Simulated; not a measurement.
# SiO2 (space group I4/mmm, No. 139; a cell from a computed database, its experimental status unchecked)

SiO$_{2}$ has the tetragonal space group I4/mmm (No. 139), Pearson symbol tI24. Cell: a = b = 8.972 Å, c = 5.251 Å, α = β = γ = 90.00°. Si on 8h is coordinated by 4 O at 1.607–1.614 Å (tetrahedral). O1 on 8f is coordinated by 2 Si at 1.607 Å (linear). O2 on 8i has 2 Si at 1.614 Å (bent). (Neighbours: up to the widest gap in distance over summed covalent radii, below 1.35, at either atom.)
(The calculation used a cell of 12 atoms; values per cell refer to that cell.)

All numbers come from plane-wave PAW DFT at the PBEsol level (unnamed code 420 eV), no spin-orbit coupling. Settings: 6×6×6 k-points, 0.05 eV Fermi–Dirac smearing.

Volume per atom: 17.61 Å³
Density: 1.89 g/cm³
Band gap: 5.48 eV, from M to Γ (nearly direct: the valence band at Γ lies only 0.002 eV below its maximum at M)
Electron mass: 0.60 mₑ
Lowest conduction-band minima above the VBM: Γ 5.48 eV
Total energy: -582.195 eV/atom (σ→0; compares only within this code and set-up)

Masses are band curvatures over ±0.01 Å⁻¹ around the edge. Whether these cells are dynamically stable was not tested.
